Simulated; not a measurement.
Junctions of Si and AlP (110), zinc blende type, 7/7 superlattices on the lattice of Si with an added in-plane strain; offsets are AlP less Si, HSE06 edges on the PBE line-up. Strains without a usable line-up are left out.

Values marked by level come from PBE (plane waves to 420 eV, PAW); HSE06 (plane waves to 420 eV, PAW). Geometries and values that name no level are of the first. Spin–orbit coupling is left out; PBE gaps are too small against experiment. HSE06 ran on meshes of its own (5×4×5); its edges and gaps are taken over the mesh and over extra points off it, mostly where PBE has its edges.

```
lattice  added strain (%)  conduction offset (eV)
-------  ----------------  ----------------------
Si                     -2                    0.02
Si                     -1                    0.01
Si                      0                    0.03
Si                      1                    0.09
Si                      2                    0.11
Si                      3                    0.13
```

Problem. Does y = a + b x describe these rows, with x the second column and y the third?

Solution. Only roughly. The offset rises overall with strain, but not evenly: it stays between 0.01 and 0.03 eV from -2 to 0%, and lies between 0.09 and 0.13 eV from 1 to 3%. A straight line catches the rise and misses this step.
